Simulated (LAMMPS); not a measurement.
Symmetric tilt boundaries about [1-10] in W (bcc) at 0 K, each the lowest of many starting structures.

Computed with machine-learned potential (static), pair style snap, file W_2940_2017_2.snap (LAMMPS).

```json
[
 {"rotation (°)": "38.9", "energy": "2.05 J/m²", "Σ": "9", "excess volume": "0.28 Å", "plane": "(114)"},
 {"rotation (°)": "70.5", "energy": "0.751 J/m²", "Σ": "3", "excess volume": "0.11 Å", "plane": "(112)"},
 {"rotation (°)": "109", "energy": "1.73 J/m²", "Σ": "3", "excess volume": "0.27 Å", "plane": "(111)"},
 {"rotation (°)": "130", "energy": "2.06 J/m²", "Σ": "11", "excess volume": "0.25 Å", "plane": "(332)"}
]
```
